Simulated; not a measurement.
The reference is SrO in the rock salt structure (space group Fm-3m, No. 225; a = 5.195 Å). Axes: x, y, z lie along the cube axes.

It is then changed as follows: compressive biaxial strain of 0.42 % in the plane normal to [111], as in epitaxy on a mismatched substrate; the out-of-plane cell vector and the atoms relax.

Computed with an electronic-structure code, PBE, PAW, cutoff 420 eV, no spin-orbit coupling.

Question: Give the band edges at the high-symmetry points of the new zone, measured from its valence-band maximum.

Answer: 
```tsv
point	valence edge (eV)	conduction edge (eV)
Γ	0.00	3.82
T	-1.05	6.46
H₂	-0.44	5.96
H₀	-0.44	5.96
L	-1.06	6.48
S₀	-0.48	4.80
S₂	-0.48	4.80
F	-0.09	3.32
```

The gap is 3.32 eV, indirect, Γ → F.

No phonon test of stability was made. k-point labels follow each cell's own Brillouin zone.
